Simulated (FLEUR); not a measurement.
Input and output of a self-consistent single point for Mg₂Ge (Fm-3m, 3 atoms in the cell) (FLEUR).

Computed with PBE, all-electron FLAPW (FLEUR), scalar-relativistic valence with spin-orbit coupling in second variation (FLEUR).

```
Mg2Ge
1.0
    0.00000     3.20244     3.20244
    3.20244     0.00000     3.20244
    3.20244     3.20244     0.00000
Mg Ge
2 1
Cartesian
  4.80367   4.80367   4.80367
  1.60122   1.60122   1.60122
  0.00000   0.00000   0.00000
```

Reference input (self-consistent single point, DFT, PBE, all-electron FLAPW (FLEUR), scalar-relativistic valence): Kmax = 4.3 1/bohr; GmaxXC = 17.2 1/bohr; xcFunctional = pbe; jspins = 1; l_soc = F; mode = hist; fermiSmearingEnergy = 0.00499791 Htr; mesh (inpgen div1-3) = 6 6 6; inpgen gamma flag = true; Gmax = 17.2 1/bohr; numbands = 0; maxIterBroyd = 25. This run's input differs from it in these lines:

```diff
@@ -16,2 +16,3 @@
 &kpt div1=6 div2=6 div3=6 gamma=t /
+&soc 0.0 0.0 /
 &end /
@@ -29,5 +30,5 @@
       <magnetism jspins="1"/>
-      <soc l_soc="F" theta="0.0" phi="0.0" spav="F"/>
+      <soc l_soc="T" theta="0.0" phi="0.0" spav="F"/>
       <expertModes spex="0" secvar="F"/>
-      <geometryOptimization l_f="T" forcealpha="1.0" forcemix="BFGS" epsdisp="0.00001" epsforce="0.00001"/>
+      <geometryOptimization l_f="F" forcealpha="1.0" forcemix="BFGS" epsdisp="0.00001" epsforce="0.00001"/>
       <ldaU l_linMix="F" mixParam="0.05" spinf="1.0"/>
```

Output, abridged:

```
 Iteration:     1   Distance:       5.36212749 me/bohr^3
 Iteration:     2   Distance:       4.95787776 me/bohr^3
 Iteration:     3   Distance:       2.07581532 me/bohr^3
 Iteration:     4   Distance:       1.14315776 me/bohr^3
 Iteration:     5   Distance:       1.14281842 me/bohr^3
   [... 5 lines left out ...]
 Iteration:    11   Distance:       0.00055609 me/bohr^3
 Iteration:    12   Distance:       0.00059592 me/bohr^3
 Iteration:    13   Distance:       0.00003285 me/bohr^3
 Iteration:    14   Distance:       0.00000784 me/bohr^3
 Run finished successfully
 Stop message:
   all done

[file out, last iteration]
             iter=     14
[...]
          total density-effective poten   -3.9637292844E+03
          total charge density-energy d   -1.1270145299E+02
 Updated energy parameters for spin:           1
[...]
 fermi energy and band-weighting factors:
   [... 11 lines left out ...]

[...]
FERMIE:
          first approx. to ef    (T=0)  :   0.182311 htr   (energy of the highest occ. eigenvalue)
          number of occ. states  (T=0)  :       1224
          first approx. to seigv (T=0)  : -67.665646 htr
          sum of weights of occ. states :  34.000000
          sum of semicore charge        :   0.000000 e
FERHIS:  Fermi-Energy by histogram:
          bandgap                     :   0.009293 htr
   [... lines left out ...]
          charge neutrality (T=0)     :   0.000000    (zero if the highest occ. eigenvalue is "entirely" occupied)
     EF_NEWTON:  Adjust Fermi-Energy by Newton-Method.
 Direct bandgap for spin            1 :    3.4305004277459611E-002  Htr
 ---->    free energy=                     -2499.7929068274 htr
   [... lines left out ...]
 TOTAL FORCE FOR ATOM TYPE=  2  X=  0.000   Y=  0.000   Z=  0.000
                       FX_TOT= 0.000000 FY_TOT= 0.000000 FZ_TOT= 0.000000
No new postions, force convergence required= 0.00001; max force distance= 0.00000
---->    distance of charge densities for spin  1                 it=   14:     0.000008 me/bohr**3
GENERALIZED ANDERSON MIXING: alpha=   0.05000 History-length=13
     ******* it= 14  is completed********
```

The run converged in 14 iterations. 

The starting cell comes from a database of computed structures (which also holds hypothetical and non-ambient phases and stackings), without a prior relaxation at this level. Its lattice was rescaled by a random factor within 2.5 % of one. Values depend on the basis (sphere radii, cutoffs, local orbitals), which need not be converged. The log's line on a gap gives a spacing of levels on this mesh, which the program prints for metals too.

These are the values that this program gave, and no reference: the default basis lacks the next d shell.

Cost on one core of a shared machine: roughly 2 min.
